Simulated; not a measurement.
Start from SrTe in the rock salt structure (space group Fm-3m, No. 225; a = 6.6067 Å). Axes: x, y, z lie along the cube axes.

Now apply this change: tensile biaxial strain of 1.62 % in the plane normal to [001], as in epitaxy on a mismatched substrate; the out-of-plane cell vector and the atoms relax.

Levels (PAW): PBEsol (420 eV, scalar-relativistic without spin-orbit coupling); r2SCAN (500 eV, no SOC); HSE06 (420 eV, scalar-relativistic without spin-orbit coupling).

At the geometry relaxed with PBEsol, these levels gave the following band gaps, in shuffled order: (a) 2.11 eV, (b) 1.62 eV, (c) 2.43 eV.

Q: Match each gap to its level.

A: (a) r2SCAN; (b) PBEsol; (c) HSE06.

Single points use the geometry relaxed with PBEsol. HSE06 gaps are upper bounds (no full band path). With Te present, leaving out spin-orbit coupling can change the band edges. No phonon test of stability was made.
